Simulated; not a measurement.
The reference is KTaO3 in the cubic perovskite structure (space group Pm-3m, No. 221; a = 3.985 Å). Axes: x, y, z lie along the cube axes.

Method: PBEsol (PAW; 420 eV plane waves; no SOC).

Strains are applied to the cell and any free atomic positions relax; under biaxial strain the out-of-plane vector relaxes too.

One change was made to it. Results:

The band gap drops by 0.113 eV (2.14 eV → 2.02 eV); the energy rises by 6.3 meV/atom; the electron mass is 0.47 mₑ out of plane, 0.36 mₑ in plane (at Γ).

### Question
Which change produced these results?
A. biaxial strain +0.50 %, plane normal [111], relaxed out of plane
B. biaxial strain +2.00 %, plane normal [111], relaxed out of plane
C. biaxial strain +1.50 %, plane normal [111], relaxed out of plane
D. biaxial strain +2.50 %, plane normal [111], relaxed out of plane

### Answer
C, biaxial strain +1.50 %, plane normal [111], relaxed out of plane. For comparison, the band gap in the other runs: biaxial strain +2.50 %, plane normal [111], relaxed out of plane gives 1.94 eV; biaxial strain +2.00 %, plane normal [111], relaxed out of plane gives 1.98 eV; biaxial strain +0.50 %, plane normal [111], relaxed out of plane gives 2.10 eV.

Spin-orbit coupling, missing from the scalar runs, can matter with Ta. Masses are band curvatures over ±0.01 Å⁻¹ around the edge. No phonon test of stability was made.
